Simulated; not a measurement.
Strongest site found for Br on several surfaces, against ½ Br2(g).

Host crystals: corundum, with a band gap; monoclinic HfO2, with a band gap; rutile TiO2, with a band gap; wurtzite ZnO, with a band gap (PBE, scalar-relativistic without spin-orbit coupling).

Computed with PBE (plane waves to 420 eV, PAW).

Counted are starts at which the adsorbate stayed whole and on top. Only a few starts were tried, and the sites shown on TiO2 and ZnO keep a mirror plane, so stronger sites may exist. Thin slabs; no dispersion, zero-point or thermal terms; negative values mean binding.

```json
[
 {"surface, area an adsorbate": "monoclinic HfO2 (100) (2 O on top), 28 Å²", "bonded to": "Hf", "E_ads (eV)": "0.04", "shortest bond to the host (Å)": "2.46"},
 {"surface, area an adsorbate": "rutile TiO2 (110) (O on top), 39 Å²", "bonded to": "O nearest, 2 Ti at 3.20 Å", "E_ads (eV)": "[?]", "shortest bond to the host (Å)": "2.57"},
 {"surface, area an adsorbate": "germanium (100) (p(2x2) alternately buckled dimers), 66 Å²", "bonded to": "Ge", "E_ads (eV)": "-1.53", "shortest bond to the host (Å)": "2.39"},
 {"surface, area an adsorbate": "wurtzite ZnO (10-10) (O + Zn on top), 35 Å²", "bonded to": "2 Zn", "E_ads (eV)": "-0.17", "shortest bond to the host (Å)": "[?]"},
 {"surface, area an adsorbate": "corundum (0001) (Al on top), 20 Å²", "bonded to": "Al", "E_ads (eV)": "[?]", "shortest bond to the host (Å)": "2.34"}
]
```

Problem. Some entries are withheld; supply them.

Solution. 
- rutile TiO2 (110) (O on top), 39 Å², E_ads (eV): 0.97
- wurtzite ZnO (10-10) (O + Zn on top), 35 Å², shortest bond to the host (Å): 2.52
- corundum (0001) (Al on top), 20 Å², E_ads (eV): -0.01
